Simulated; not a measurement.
Structure of liquid or glassy (it is in mid-quench) Al12Ta10O43 (periodic cell): The frame is taken from the quench, at a set temperature of 1885 K (mean kinetic temperature of the ramp that ends there 2064 K), run with the CHGNet potential and a short-range wall. O atoms were pushed apart under 1.9 Å during the dynamics, to hinder bonds among them. The volume is set by the preparation, not predicted. It is a model cell: composition and starting density were chosen by hand, and all elements were melted together. The stretch lasted under a few ps.

```
Al12Ta10O43
1.0
    9.25843     0.00000     0.00000
    0.00000     9.25843     0.00000
    0.00000     0.00000     9.25843
Al Ta O
12 10 43
Cartesian
  0.84858   4.21349   0.69468
  3.39471   5.09105   6.38803
  0.39306   3.32253   7.23241
  0.80573   0.51918   6.33569
  9.06856   2.20460   2.57367
  4.55789   6.15295   8.29006
  5.70435   4.39112   1.66761
  7.37388   5.79176   7.17193
  1.10730   6.43241   8.24276
  5.94570   7.38225   1.65415
  0.00693   8.56505   3.42502
  5.11277   5.89319   4.47254
  8.27275   5.66252   3.44485
  5.70896   2.14196   3.87454
  2.06003   7.50491   5.00954
  2.36594   3.18918   4.42694
  6.09830   2.78221   7.43099
  7.20924   8.33439   8.26771
  1.16364   0.51341   0.16449
  3.11049   6.53747   1.99903
  6.76086   8.58801   4.95274
  4.02109   2.37318   0.38188
  2.16217   3.84160   6.20608
  7.40303   7.49146   3.25371
  1.78079   7.85761   2.85853
  6.16166   2.39708   5.57553
  2.62523   3.37243   0.88915
  5.10111   4.85740   6.15867
  9.19880   4.55234   2.16471
  8.66517   9.07024   5.15634
  4.55785   7.35911   3.11562
  0.15604   2.40597   5.92017
  7.57138   4.05698   7.55974
  0.13245   0.48491   2.00219
  6.86258   5.94189   1.17516
  1.36169   8.08726   8.87039
  1.61986   1.58787   7.74590
  0.92669   4.53269   8.27455
  3.04129   0.67200   0.62943
  3.87431   2.08174   4.52555
  6.15282   9.04504   6.65362
  0.30863   6.82015   4.21463
  1.10229   7.51914   6.66331
  6.57545   1.32687   8.50100
  4.03813   4.89329   2.13127
  6.92887   8.40807   0.80129
  8.84886   0.26468   7.95882
  6.07656   4.61741   3.50230
  7.67404   2.29836   3.59362
  1.45937   2.30375   3.06460
  2.94924   5.05617   4.02660
  4.20120   2.42657   7.69381
  5.82904   0.27050   3.72015
  4.30155   7.12617   0.64591
  5.21338   2.52065   1.87573
  1.47316   5.94664   0.96559
  3.82569   7.03629   5.49459
  6.14235   6.65926   7.71996
  5.32559   4.35966   8.88047
  2.16153   0.31903   5.09447
  8.28389   4.94436   5.05060
  0.11136   2.44159   0.79124
  8.72942   6.87537   7.72193
  6.52900   6.75928   5.16683
  2.82884   6.28348   7.76994
```

Calculation: PBE, scalar-relativistic without spin-orbit coupling (plane waves to 420 eV, PAW). Sampling: the zone centre alone; Fermi-Dirac width 0.1 eV; no spin polarisation.

Q: What static pressure (without the ions' kinetic part) does the frame have on this sampling and cutoff?

A: 22.3 kbar

Q: Give the DFT forces beside those of the CHGNet potential, and the mean absolute difference of the components.

A: 
```json
[
 {"atom": "Al1", "Fx": "1.22", "Fy": "-1.85", "Fz": "1.89", "Fx CHGNet": "1.14", "Fy CHGNet": "-1.81", "Fz CHGNet": "2.16"},
 {"atom": "Al2", "Fx": "-1.62", "Fy": "0.63", "Fz": "-0.44", "Fx CHGNet": "-1.47", "Fy CHGNet": "0.76", "Fz CHGNet": "-0.24"},
 {"atom": "Al3", "Fx": "1.12", "Fy": "-0.65", "Fz": "0.87", "Fx CHGNet": "0.83", "Fy CHGNet": "-0.63", "Fz CHGNet": "0.70"},
 {"atom": "Al4", "Fx": "-0.88", "Fy": "2.33", "Fz": "1.19", "Fx CHGNet": "-0.97", "Fy CHGNet": "1.86", "Fz CHGNet": "1.04"},
 {"atom": "Al5", "Fx": "-0.45", "Fy": "0.24", "Fz": "-2.28", "Fx CHGNet": "-0.29", "Fy CHGNet": "0.41", "Fz CHGNet": "-1.85"},
 {"atom": "Al6", "Fx": "0.09", "Fy": "-0.71", "Fz": "2.59", "Fx CHGNet": "0.14", "Fy CHGNet": "-0.81", "Fz CHGNet": "2.47"},
 {"atom": "Al7", "Fx": "0.38", "Fy": "2.60", "Fz": "-0.68", "Fx CHGNet": "0.54", "Fy CHGNet": "2.10", "Fz CHGNet": "-0.61"},
 {"atom": "Al8", "Fx": "3.99", "Fy": "-4.22", "Fz": "-3.27", "Fx CHGNet": "4.51", "Fy CHGNet": "-4.32", "Fz CHGNet": "-3.65"},
 {"atom": "Al9", "Fx": "1.04", "Fy": "0.33", "Fz": "1.10", "Fx CHGNet": "1.08", "Fy CHGNet": "0.37", "Fz CHGNet": "1.28"},
 {"atom": "Al10", "Fx": "-1.23", "Fy": "-2.30", "Fz": "3.02", "Fx CHGNet": "-1.25", "Fy CHGNet": "-2.37", "Fz CHGNet": "3.01"},
 {"atom": "Al11", "Fx": "0.75", "Fy": "-0.79", "Fz": "-2.01", "Fx CHGNet": "0.47", "Fy CHGNet": "-0.69", "Fz CHGNet": "-1.55"},
 {"atom": "Al12", "Fx": "-0.63", "Fy": "-0.07", "Fz": "0.08", "Fx CHGNet": "-0.47", "Fy CHGNet": "-0.11", "Fz CHGNet": "0.14"},
 {"atom": "Ta13", "Fx": "-1.85", "Fy": "-1.44", "Fz": "-0.80", "Fx CHGNet": "-1.77", "Fy CHGNet": "-1.55", "Fz CHGNet": "-1.19"},
 {"atom": "Ta14", "Fx": "2.66", "Fy": "1.79", "Fz": "-3.33", "Fx CHGNet": "2.33", "Fy CHGNet": "1.79", "Fz CHGNet": "-3.16"},
 {"atom": "Ta15", "Fx": "0.28", "Fy": "3.77", "Fz": "1.09", "Fx CHGNet": "-0.52", "Fy CHGNet": "3.24", "Fz CHGNet": "0.94"},
 {"atom": "Ta16", "Fx": "-0.42", "Fy": "-0.62", "Fz": "-0.50", "Fx CHGNet": "-0.57", "Fy CHGNet": "-0.93", "Fz CHGNet": "-1.05"},
 {"atom": "Ta17", "Fx": "-0.31", "Fy": "0.21", "Fz": "1.62", "Fx CHGNet": "-0.55", "Fy CHGNet": "-0.08", "Fz CHGNet": "1.78"},
 {"atom": "Ta18", "Fx": "3.29", "Fy": "4.37", "Fz": "-1.58", "Fx CHGNet": "3.41", "Fy CHGNet": "3.94", "Fz CHGNet": "-1.70"},
 {"atom": "Ta19", "Fx": "-0.62", "Fy": "2.93", "Fz": "-0.75", "Fx CHGNet": "-0.87", "Fy CHGNet": "2.87", "Fz CHGNet": "-0.66"},
 {"atom": "Ta20", "Fx": "-2.09", "Fy": "-1.57", "Fz": "-0.05", "Fx CHGNet": "-2.78", "Fy CHGNet": "-1.81", "Fz CHGNet": "0.30"},
 {"atom": "Ta21", "Fx": "2.21", "Fy": "-1.34", "Fz": "1.52", "Fx CHGNet": "2.43", "Fy CHGNet": "-1.46", "Fz CHGNet": "2.13"},
 {"atom": "Ta22", "Fx": "-3.77", "Fy": "-1.38", "Fz": "-1.93", "Fx CHGNet": "-3.46", "Fy CHGNet": "-1.37", "Fz CHGNet": "-1.81"},
 {"atom": "O23", "Fx": "0.15", "Fy": "0.72", "Fz": "0.67", "Fx CHGNet": "0.16", "Fy CHGNet": "0.90", "Fz CHGNet": "0.58"},
 {"atom": "O24", "Fx": "1.56", "Fy": "2.36", "Fz": "-2.26", "Fx CHGNet": "1.38", "Fy CHGNet": "1.95", "Fz CHGNet": "-2.26"},
 {"atom": "O25", "Fx": "1.73", "Fy": "0.02", "Fz": "0.90", "Fx CHGNet": "1.48", "Fy CHGNet": "0.14", "Fz CHGNet": "1.18"},
 {"atom": "O26", "Fx": "0.80", "Fy": "-0.07", "Fz": "3.15", "Fx CHGNet": "0.79", "Fy CHGNet": "0.04", "Fz CHGNet": "3.03"},
 {"atom": "O27", "Fx": "-0.06", "Fy": "-0.06", "Fz": "-1.08", "Fx CHGNet": "-0.14", "Fy CHGNet": "0.17", "Fz CHGNet": "-1.14"},
 {"atom": "O28", "Fx": "-1.06", "Fy": "-0.18", "Fz": "0.18", "Fx CHGNet": "-1.00", "Fy CHGNet": "-0.47", "Fz CHGNet": "-0.03"},
 {"atom": "O29", "Fx": "-1.44", "Fy": "-0.29", "Fz": "2.55", "Fx CHGNet": "-1.56", "Fy CHGNet": "-0.32", "Fz CHGNet": "2.43"},
 {"atom": "O30", "Fx": "-0.76", "Fy": "0.10", "Fz": "-1.53", "Fx CHGNet": "-0.27", "Fy CHGNet": "0.27", "Fz CHGNet": "-1.41"},
 {"atom": "O31", "Fx": "1.93", "Fy": "-1.21", "Fz": "-0.32", "Fx CHGNet": "1.71", "Fy CHGNet": "-1.13", "Fz CHGNet": "-0.41"},
 {"atom": "O32", "Fx": "-0.18", "Fy": "-3.23", "Fz": "-3.56", "Fx CHGNet": "0.19", "Fy CHGNet": "-2.43", "Fz CHGNet": "-2.92"},
 {"atom": "O33", "Fx": "0.96", "Fy": "0.02", "Fz": "-0.23", "Fx CHGNet": "1.23", "Fy CHGNet": "0.45", "Fz CHGNet": "-0.16"},
 {"atom": "O34", "Fx": "-0.79", "Fy": "-2.63", "Fz": "1.62", "Fx CHGNet": "-0.98", "Fy CHGNet": "-2.83", "Fz CHGNet": "1.33"},
 {"atom": "O35", "Fx": "-1.39", "Fy": "-2.44", "Fz": "1.88", "Fx CHGNet": "-1.35", "Fy CHGNet": "-2.13", "Fz CHGNet": "1.67"},
 {"atom": "O36", "Fx": "0.62", "Fy": "-0.09", "Fz": "2.09", "Fx CHGNet": "0.63", "Fy CHGNet": "-0.18", "Fz CHGNet": "2.26"},
 {"atom": "O37", "Fx": "-0.85", "Fy": "-0.88", "Fz": "1.38", "Fx CHGNet": "-0.87", "Fy CHGNet": "-0.81", "Fz CHGNet": "1.29"},
 {"atom": "O38", "Fx": "-0.93", "Fy": "2.00", "Fz": "-0.47", "Fx CHGNet": "-0.99", "Fy CHGNet": "1.45", "Fz CHGNet": "-0.79"},
 {"atom": "O39", "Fx": "1.40", "Fy": "1.48", "Fz": "0.29", "Fx CHGNet": "1.30", "Fy CHGNet": "1.39", "Fz CHGNet": "0.27"},
 {"atom": "O40", "Fx": "-0.50", "Fy": "1.64", "Fz": "-0.72", "Fx CHGNet": "-0.09", "Fy CHGNet": "1.42", "Fz CHGNet": "-0.67"},
 {"atom": "O41", "Fx": "0.62", "Fy": "-1.01", "Fz": "0.79", "Fx CHGNet": "0.09", "Fy CHGNet": "-0.83", "Fz CHGNet": "0.54"},
 {"atom": "O42", "Fx": "0.54", "Fy": "0.66", "Fz": "-0.01", "Fx CHGNet": "1.36", "Fy CHGNet": "0.97", "Fz CHGNet": "-0.10"},
 {"atom": "O43", "Fx": "3.28", "Fy": "1.19", "Fz": "-5.17", "Fx CHGNet": "3.57", "Fy CHGNet": "1.42", "Fz CHGNet": "-5.49"},
 {"atom": "O44", "Fx": "-0.61", "Fy": "1.44", "Fz": "-0.44", "Fx CHGNet": "-0.55", "Fy CHGNet": "1.21", "Fz CHGNet": "-0.36"},
 {"atom": "O45", "Fx": "0.29", "Fy": "1.18", "Fz": "-2.22", "Fx CHGNet": "0.27", "Fy CHGNet": "0.97", "Fz CHGNet": "-2.14"},
 {"atom": "O46", "Fx": "0.51", "Fy": "2.37", "Fz": "-1.57", "Fx CHGNet": "0.70", "Fy CHGNet": "2.67", "Fz CHGNet": "-1.44"},
 {"atom": "O47", "Fx": "-2.13", "Fy": "-1.69", "Fz": "-0.17", "Fx CHGNet": "-1.84", "Fy CHGNet": "-1.28", "Fz CHGNet": "-0.37"},
 {"atom": "O48", "Fx": "0.25", "Fy": "-0.18", "Fz": "-0.37", "Fx CHGNet": "0.46", "Fy CHGNet": "-0.26", "Fz CHGNet": "-0.35"},
 {"atom": "O49", "Fx": "-1.56", "Fy": "-0.34", "Fz": "-1.21", "Fx CHGNet": "-1.44", "Fy CHGNet": "-0.53", "Fz CHGNet": "-1.23"},
 {"atom": "O50", "Fx": "0.90", "Fy": "1.58", "Fz": "2.17", "Fx CHGNet": "1.05", "Fy CHGNet": "1.66", "Fz CHGNet": "2.50"},
 {"atom": "O51", "Fx": "-1.14", "Fy": "-0.35", "Fz": "2.06", "Fx CHGNet": "-0.89", "Fy CHGNet": "-0.21", "Fz CHGNet": "2.12"},
 {"atom": "O52", "Fx": "0.38", "Fy": "0.11", "Fz": "0.70", "Fx CHGNet": "0.47", "Fy CHGNet": "0.06", "Fz CHGNet": "0.62"},
 {"atom": "O53", "Fx": "-1.72", "Fy": "1.14", "Fz": "-1.56", "Fx CHGNet": "-1.91", "Fy CHGNet": "1.19", "Fz CHGNet": "-1.98"},
 {"atom": "O54", "Fx": "1.34", "Fy": "0.32", "Fz": "-2.22", "Fx CHGNet": "1.44", "Fy CHGNet": "0.27", "Fz CHGNet": "-2.19"},
 {"atom": "O55", "Fx": "1.39", "Fy": "0.85", "Fz": "0.52", "Fx CHGNet": "1.55", "Fy CHGNet": "0.75", "Fz CHGNet": "0.73"},
 {"atom": "O56", "Fx": "1.87", "Fy": "0.36", "Fz": "-0.34", "Fx CHGNet": "2.12", "Fy CHGNet": "0.68", "Fz CHGNet": "-0.41"},
 {"atom": "O57", "Fx": "-0.59", "Fy": "-1.55", "Fz": "0.05", "Fx CHGNet": "-0.43", "Fy CHGNet": "-1.39", "Fz CHGNet": "-0.01"},
 {"atom": "O58", "Fx": "-2.89", "Fy": "3.46", "Fz": "2.37", "Fx CHGNet": "-3.40", "Fy CHGNet": "3.67", "Fz CHGNet": "2.52"},
 {"atom": "O59", "Fx": "-0.92", "Fy": "-0.77", "Fz": "1.24", "Fx CHGNet": "-1.29", "Fy CHGNet": "-0.30", "Fz CHGNet": "1.21"},
 {"atom": "O60", "Fx": "-1.80", "Fy": "-3.66", "Fz": "0.51", "Fx CHGNet": "-1.73", "Fy CHGNet": "-3.82", "Fz CHGNet": "0.71"},
 {"atom": "O61", "Fx": "0.22", "Fy": "-1.26", "Fz": "1.59", "Fx CHGNet": "-0.05", "Fy CHGNet": "-1.14", "Fz CHGNet": "1.72"},
 {"atom": "O62", "Fx": "0.36", "Fy": "1.44", "Fz": "-1.29", "Fx CHGNet": "0.23", "Fy CHGNet": "1.30", "Fz CHGNet": "-1.45"},
 {"atom": "O63", "Fx": "-6.67", "Fy": "-1.04", "Fz": "1.47", "Fx CHGNet": "-6.97", "Fy CHGNet": "-1.22", "Fz CHGNet": "1.55"},
 {"atom": "O64", "Fx": "-0.45", "Fy": "-0.76", "Fz": "2.08", "Fx CHGNet": "-0.45", "Fy CHGNet": "-0.40", "Fz CHGNet": "1.72"},
 {"atom": "O65", "Fx": "4.20", "Fy": "-3.01", "Fz": "-0.89", "Fx CHGNet": "4.12", "Fy CHGNet": "-2.71", "Fz CHGNet": "-1.10"}
]
```
(forces in eV/Å)
Mean absolute difference 0.199 eV/Å against an r.m.s. DFT component of 1.74 eV/Å.
